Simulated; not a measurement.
We consider WS₂ (P6₃/mmc, No. 194, 12 atoms in the cell; start mp-1028441), described by r²SCAN+SOC (plane waves, PAW).

Numerical settings: plane-wave cutoff 560 eV, 12×12×2 k mesh (along the axes of the cell as run), Fermi–Dirac smearing 0.01 eV, PAW data made under PBE.

Cell (relaxed with PBE-D3(BJ)):

```cif
data_S4W2
_chemical_formula_sum 'W2 S4'
_space_group_name_H-M_alt 'P63/mmc'
_space_group_IT_number 194
_space_group_name_Hall '-P 6c 2c'
_cell_length_a 3.15406
_cell_length_b 3.15406
_cell_length_c 12.14141
_cell_angle_alpha 90.000
_cell_angle_beta 90.000
_cell_angle_gamma 120.000
loop_
_atom_site_label
_atom_site_type_symbol
_atom_site_symmetry_multiplicity
_atom_site_Wyckoff_symbol
_atom_site_fract_x
_atom_site_fract_y
_atom_site_fract_z
_atom_site_occupancy
W1 W 2 c 0.33333 0.66667 0.25000 1
S1 S 4 f 0.66667 0.33333 0.12031 1
```
(The calculation used a cell of 12 atoms, the cell above doubled along c; values per cell refer to that cell. Its Γ point also holds the bands from A of the 6-atom cell, and direct gaps are those of the folded bands.)

Give the computed band gap, smallest direct gap on the k points sampled and direct gap at Γ.


- band gap = 0.94 eV (indirect)
- smallest direct gap on the k points sampled = 1.77 eV
- direct gap at Γ = 2.22 eV

Note: cell and atoms aren't relaxed at this level (largest force component 0.29 eV/Å, pressure 2.1 GPa); the layer spacing is that of PBE-D3(BJ), held fixed here.

Computed values are for the static lattice.

The result took very roughly 18 core-minutes.

A start named mp-… is a Materials Project structure, which need not be a measured phase.
